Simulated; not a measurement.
Take MoP (space group P-6m2, No. 187; a = 3.206 Å, c = 3.174 Å) as the base.

Structures relaxed with DFT with PBEsol, PAW potentials and a 420 eV plane-wave cutoff, scalar-relativistic without spin-orbit coupling.

Base:

Simulated powder pattern, Mo Kα, λ = 0.71073 Å (kinematic, ideal powder, no thermal factors, no anomalous dispersion; the 14 strongest lines at most, above 2 %, up to 2θ = 40°):

```csv
2θ (°),I/Imax (%),hkl
12.86,17,(001)
14.71,61,(100)
19.58,100,(101)
25.61,28,(110)
25.88,9.0,(002)
28.76,11,(111)
29.66,8.2,(200)
29.89,16,(102)
32.45,22,(201)
36.73,18,(112)
39.58,6.5,(210)
39.77,6.4,(202)
```

Modification: Sb replaces 66.7 % of the P, ordered in a cell of 6 atoms (starting symmetry P-62m) and fully relaxed.

Starting cell:

```yaml
crystal:
  lattice:
    - [0.00000, 0.00000, -3.41152]
    - [-5.16964, -2.98469, 0.00000]
    - [0.00000, 5.96939, 0.00000]
  atoms:
    - { symbol: Mo, position: [0.00000, 0.00000, 0.00000] }
    - { symbol: Mo, position: [0.00000, 0.33333, 0.66667] }
    - { symbol: Mo, position: [0.00000, 0.66667, 0.33333] }
    - { symbol: Sb, position: [0.50000, 0.66667, 0.00000] }
    - { symbol: Sb, position: [0.50000, 0.00000, 0.66667] }
    - { symbol: P, position: [0.50000, 0.33333, 0.33333] }
```

After the change:

Simulated powder pattern, Mo Kα, λ = 0.71073 Å (kinematic, ideal powder, no thermal factors, no anomalous dispersion; the 14 strongest lines at most, above 2 %, up to 2θ = 40°):

```csv
2θ (°),I/Imax (%),hkl
13.57,37,(110)
14.44,15,(101)
15.68,8.2,(200)
18.23,100,(111)
20.80,8.5,(210)
23.62,28,(300)
24.14,5.7,(211)
24.37,10,(002)
28.00,9.7,(112)
30.00,20,(221)
31.05,6.6,(311)
34.19,18,(302)
38.53,14,(411)
39.50,9.5,(113)
```

The indices refer to each structure's own conventional cell; one index is shown for lines that coincide. The space group is now P-62m (No. 189).

These are small ordered cells, not random alloys; other orderings at the same x differ. No phonon test of stability was made. The final runs are not spin-polarised. An odd electron count without spin: Mo3Sb2P and MoP.
